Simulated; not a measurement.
Consider this model of liquid or glassy (it is in mid-quench) Si₂₀Ti₄O₄₈. The frame is taken from the quench, at a set temperature of 2465 K (mean kinetic temperature of the ramp that ends there 2758 K), run with the CHGNet potential and a short-range wall. O atoms were pushed apart under 1.9 Å during the dynamics, to hinder bonds among them. The volume is set by the preparation, not predicted. It is a model cell: composition and starting density were chosen by hand, and all elements were melted together. The stretch lasted under a few ps.

```
CELL_PARAMETERS angstrom
     10.07213     0.00000     0.00000
      0.00000    10.07213     0.00000
      0.00000     0.00000    10.07213
ATOMIC_POSITIONS crystal
  Si 0.73016 0.98841 0.24592
  Si 0.06764 0.89677 0.93933
  Si 0.66700 0.46768 0.13958
  Si 0.82781 0.24016 0.08378
  Si 0.76831 0.66976 0.52181
  Si 0.43917 0.07632 0.89228
  Si 0.25271 0.53975 0.89895
  Si 0.09050 0.39851 0.11088
  Si 0.39322 0.22249 0.65366
  Si 0.25817 0.84893 0.47341
  Si 0.71193 0.12216 0.81023
  Si 0.77707 0.90275 0.96341
  Si 0.56118 0.47264 0.66382
  Si 0.29413 0.15832 0.15854
  Si 0.13378 0.40477 0.66002
  Si 0.35793 0.81387 0.01091
  Si 0.47670 0.05670 0.40062
  Si 0.88204 0.25942 0.61145
  Si 0.50495 0.58496 0.93906
  Si 0.19226 0.86806 0.17602
  Ti 0.98191 0.45793 0.39220
  Ti 0.97292 0.91115 0.62876
  Ti 0.87934 0.72695 0.19844
  Ti 0.48773 0.64440 0.43132
  O  0.17107 0.94442 0.59241
  O  0.71504 0.95677 0.81584
  O  0.86106 0.33024 0.46327
  O  0.34162 0.12768 0.77966
  O  0.16209 0.49567 0.02120
  O  0.11448 0.49870 0.51088
  O  0.92720 0.08533 0.62881
  O  0.54391 0.58548 0.78334
  O  0.07435 0.47675 0.25679
  O  0.13165 0.82728 0.35750
  O  0.43628 0.91952 0.90263
  O  0.93694 0.33580 0.09135
  O  0.02242 0.82277 0.80444
  O  0.80362 0.55921 0.18718
  O  0.33412 0.80217 0.18481
  O  0.26800 0.30992 0.59744
  O  0.05015 0.81354 0.08974
  O  0.50143 0.16566 0.53722
  O  0.80598 0.76698 0.02014
  O  0.91501 0.99371 0.95893
  O  0.37183 0.15523 0.01911
  O  0.40041 0.92328 0.46314
  O  0.71993 0.52417 0.61919
  O  0.84111 0.79872 0.57504
  O  0.81455 0.18718 0.92006
  O  0.23385 0.47810 0.75777
  O  0.68020 0.96716 0.10075
  O  0.50942 0.47711 0.49634
  O  0.38978 0.48135 0.95249
  O  0.82767 0.11565 0.21208
  O  0.21729 0.03276 0.21842
  O  0.78652 0.83413 0.27008
  O  0.88528 0.60605 0.44339
  O  0.21134 0.28438 0.10309
  O  0.61909 0.00106 0.35028
  O  0.58090 0.15146 0.86628
  O  0.49227 0.32932 0.70635
  O  0.27971 0.71718 0.88720
  O  0.68599 0.31494 0.10653
  O  0.56499 0.59346 0.25318
  O  0.00118 0.34055 0.71957
  O  0.48796 0.71509 0.03041
  O  0.61128 0.73518 0.50318
  O  0.33277 0.69113 0.48098
  O  0.74407 0.24008 0.67781
  O  0.20446 0.92948 0.98999
  O  0.40651 0.16423 0.29472
  O  0.62931 0.51232 0.99685
```

Method: PBE, scalar-relativistic without spin-orbit coupling (plane waves to 420 eV, PAW). Sampling: the zone centre alone; Fermi-Dirac width 0.1 eV; no spin polarisation.

**Question.** What static pressure (without the ions' kinetic part) does the frame have on this sampling and cutoff?

**Answer.** 2.26 GPa

**Question.** What forces act on the atoms?

**Answer.** 
```csv
atom,Fx,Fy,Fz
Si1,1.42,1.62,-2.59
Si2,-8.63,-1.19,-1.17
Si3,-0.99,5.71,3.96
Si4,-6.73,-8.24,-1.93
Si5,-5.10,-2.54,3.72
Si6,-0.51,1.68,1.83
Si7,1.56,3.87,0.97
Si8,-0.24,-3.54,2.95
Si9,-0.90,-0.65,-1.81
Si10,-2.39,-1.07,0.87
Si11,7.07,1.44,-2.08
Si12,-1.33,5.73,0.16
Si13,1.08,0.61,-2.51
Si14,2.76,0.03,1.18
Si15,3.64,-0.63,-4.99
Si16,2.58,-1.58,-3.94
Si17,-1.19,3.11,2.44
Si18,2.09,-0.85,0.07
Si19,1.58,1.53,-0.52
Si20,-4.59,3.26,4.44
Ti21,-2.53,0.77,6.42
Ti22,2.89,0.52,1.81
Ti23,2.69,-5.34,-5.52
Ti24,1.53,-4.90,-5.23
O25,-1.08,-2.83,-1.70
O26,0.75,-0.79,0.33
O27,2.09,-1.13,0.89
O28,-0.40,0.70,-3.17
O29,-1.53,3.40,-2.58
O30,-1.15,-2.30,2.13
O31,0.29,0.78,-0.82
O32,-0.74,0.06,-1.87
O33,2.48,-0.31,-5.29
O34,1.85,0.62,-1.98
O35,0.02,-0.85,1.55
O36,7.58,4.80,0.45
O37,0.10,1.02,-1.60
O38,0.96,-0.48,0.01
O39,0.26,-0.02,-2.86
O40,-2.68,-0.80,0.13
O41,-0.20,-1.54,3.00
O42,-1.77,-2.75,-1.34
O43,1.22,-4.66,1.94
O44,4.10,-2.43,0.59
O45,1.74,-1.77,0.25
O46,0.51,1.96,-1.64
O47,0.60,1.27,-0.23
O48,1.64,2.29,1.05
O49,0.09,1.79,2.09
O50,-1.60,1.10,0.16
O51,-0.91,-1.04,-4.89
O52,-0.36,0.95,2.69
O53,-1.31,-1.53,0.64
O54,1.05,1.73,-0.15
O55,-1.88,-1.98,-0.61
O56,-1.93,3.86,3.89
O57,1.39,-0.48,-3.26
O58,-2.94,0.92,2.32
O59,-1.49,0.73,1.96
O60,-7.29,0.76,2.35
O61,2.62,4.00,1.89
O62,-1.07,-2.90,1.62
O63,0.33,-1.31,1.85
O64,0.35,-2.61,-0.18
O65,-1.61,-1.12,-1.74
O66,0.18,0.28,-0.94
O67,4.26,1.04,1.01
O68,-4.93,3.12,1.27
O69,-2.44,-2.08,2.70
O70,6.01,1.92,1.57
O71,-0.57,-0.65,-1.28
O72,1.67,-0.11,-0.73
```
(forces in eV/Å)
